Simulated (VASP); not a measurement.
# CsCl: energy against volume

CsCl (CsCl type, Pm-3m, 37.283 Å³/atom and stress up to 0.03 GPa in the relaxed cell, cube axes along x, y and z) under an equal strain ε along all three axes. PBE in VASP (plane waves, PAW), 480 eV, 8×8×8 Γ-centred mesh, Gaussian smearing 0.05 eV; ions are relaxed, or left where forces stay under 0.02 eV/Å, within the symmetry of each cell. Against the start cell, which lies near the measured one, the relaxed cell differs by 6.6 % in volume; the values below rest on it.

Here V stands for volume and E for E less E0.

| volume (Å³/atom) | E less E0 (meV/atom) | pressure (GPa) |
|---|---|---|
| 34.0271 | ? | ? |
| 35.0903 | 6.89 | 0.99 |
| 35.6302 | 3.85 | 0.71 |
| 36.1755 | 1.73 | 0.44 |
| 36.7264 | 0.46 | 0.20 |
| 37.2829 | 0.00 | -0.03 |
| 37.8449 | 0.29 | -0.23 |
| 38.4126 | 1.29 | -0.43 |
| 38.9859 | 2.97 | -0.60 |
| 39.5649 | 5.27 | -0.76 |

Q: Fit E against V with the third-order Birch-Murnaghan form, a cubic in V^(-2/3), and predict the withheld value at V = 34.0271.

A: With u = V^(-2/3) - 0.0896, the rows have u = 0.0036986, 0.0027537, 0.0018233, 0.0009068, 0.0000039, -0.0008854, -0.0017616, -0.0026249, -0.0034755. Least squares gives E = -0.004 + 82.8·u + 470602·u² + 2933378·u³. Residuals (row less fit): 0.002, -0.004, 0.001, 0.000, 0.004, 0.000, -0.004, 0.002, 0.000; standard error 0.003 (degrees of freedom: 5). Its minimum lies at u = -0.0000880, so V0 = (0.0895120)^(-3/2) = 37.34. There d²E/du² = 939700 and d³E/du³ = 1.760e7, so B0 = (4/9) × 37.34^(-7/3) × 939700 × 0.160218 = 14.4 GPa (the last factor turns the table's units into GPa), and B0' = 4 + (2/3) × 0.0895120 × (1.760e7)/939700 = 5.1. B0' rests on the cubic coefficient alone and has a standard error under 0.1 from these residuals. At the withheld row, u = 0.0056321, so E = -0.004 + 82.8 × 0.0056321 + 470602 × 0.0056321² + 2933378 × 0.0056321³ = 15.914 meV/atom. The calculation gives 15.90 meV/atom, 0.014 meV/atom below the prediction (0.1 % of the range of E in the table). The row lies outside the fitted rows, so this is an extrapolation. The scatter of the fitted rows lies at the last printed digit.

Other structures, which can take over under pressure, weren't tried. The same form fitted to the pressure column gives B0' = 5.1; series where the two differ by over 0.4 aren't shown. Rows are the converged runs of the series near zero and its far end, less any whose ions stayed unrelaxed beside relaxed ones; series whose fitted rows scatter by over a few per cent of the range, as at a crossing or softening among them, aren't shown in this form.
